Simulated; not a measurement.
Consider a periodic stack without vacuum, hcp Co, ferromagnetic (1 0 0) on silicon (0 0 1) (film strained to the substrate, started from cuts of the bulks and a machine-learned relaxation; started ferromagnetic): substrate slab Si24, film Co30, surface cells [[-2, 0], [-1, -1]] and [[3, 0], [0, 1]], film strained by -4.1 and +3.4 %, outermost planes Si/Si and Co/Co as cut, which need not be the usual terminations and can put a slab off its formula. Its structure after relaxation with PBE:

```xyz
54
Lattice="7.7348 -0.0002 -0.2226 0.0000 3.8679 -0.0211 0.6846 0.1432 26.4397" Properties=species:S:1:pos:R:3 pbc="T T T"
Si     3.6289     4.2307     1.3742
Si     6.5683     4.2303     1.4053
Si     1.3257     6.1552    -0.1457
Si     6.3564     6.1551    -0.4017
Si     5.1316     2.3110     4.2650
Si     1.3337     2.3095     4.1120
Si     3.3081     2.3036     2.7575
Si     6.9552     2.3038     2.7804
Si     3.2437     4.2595     6.9279
Si     7.2426     4.2592     6.7755
Si     1.3491     4.2512     5.4936
Si     5.1940     4.2523     5.5986
Si     5.3310     2.3397     9.4820
Si     1.4413     2.3410     9.8095
Si     3.2824     2.3330     8.3050
Si     7.2814     2.3328     8.1527
Si     3.5699     4.2889    12.3001
Si     7.2170     4.2892    12.3230
Si     1.4567     4.2825    11.1910
Si     5.3937     4.2810    10.8155
Si     4.1690     0.4377    15.4821
Si     1.4646     0.4372    15.4488
Si     3.9568     2.3623    13.6754
Si     6.8961     2.3627    13.7064
Co     2.8891     0.4481    17.3869
Co     5.5717     0.4476    17.2443
Co     8.0547     0.4479    17.2312
Co     2.8050     2.3726    15.6796
Co     5.4221     2.3719    15.4692
Co     8.0069     2.3734    15.6620
Co     1.6742     0.4594    19.5088
Co     4.3028     0.4590    19.3736
Co     6.8499     0.4592    19.3544
Co     1.6414     2.3853    18.0128
Co     4.2395     2.3847    17.8267
Co     6.7910     2.3848    17.8047
Co     8.1905     0.4710    21.4783
Co     3.0704     0.4709    21.5798
Co     5.6290     0.4710    21.5279
Co     8.1387     2.3967    19.9617
Co     3.0184     2.3966    20.0632
Co     5.5801     2.3967    20.0135
Co     6.9696     0.4831    23.7153
Co     1.8332     0.4827    23.7512
Co     4.4185     0.4832    23.7366
Co     6.9060     2.4085    22.1681
Co     1.8002     2.4084    22.2552
Co     4.3593     2.4085    22.1872
Co     5.7878     0.4966    26.0725
Co     8.4051     0.4951    25.8622
Co     3.2034     0.4944    25.8789
Co     5.6372     2.4206    24.2980
Co     8.3199     2.4198    24.1543
Co     3.1545     2.4200    24.3101
```
Starting moments (μB, in the order of the record's atoms Si Si Si Si Si Si Si Si Si Si Si Si Si Si Si Si Si Si Si Si Si Si Si Si Co Co Co Co Co Co Co Co Co Co Co Co Co Co Co Co Co Co Co Co Co Co Co Co Co Co Co Co Co Co): 0.0 0.0 0.0 0.0 0.0 0.0 0.0 0.0 0.0 0.0 0.0 0.0 0.0 0.0 0.0 0.0 0.0 0.0 0.0 0.0 0.0 0.0 0.0 0.0 1.7 1.7 1.7 1.7 1.7 1.7 1.7 1.7 1.7 1.7 1.7 1.7 1.7 1.7 1.7 1.7 1.7 1.7 1.7 1.7 1.7 1.7 1.7 1.7 1.7 1.7 1.7 1.7 1.7 1.7.

The relaxation with PBE began from a structure prepared with a machine-learned potential, and the result is one local minimum, with the in-plane cell held and forces under 0.04 eV/Å; the film can end far from its bulk form.

The numbers are results of PBE (plane waves to 420 eV, PAW), not measurements. No spin–orbit coupling; PBE gaps are too small against experiment. Its k-point mesh 4×7×1, Fermi–Dirac width 0.05 eV.

Task: Read the dimensions of the relaxed interface and its Co–Si contacts off the structure above.

Result: 
| Quantity | Value |
|---|---|
| interface area | 29.9 Å² |
| period | 26.45 Å |
| gaps between the outermost planes at the two interfaces | 0.03 and 0.03 Å |
| Co–Si contacts across the interfaces within 1.22 times the sum of covalent radii | 32, mean 2.32 Å |
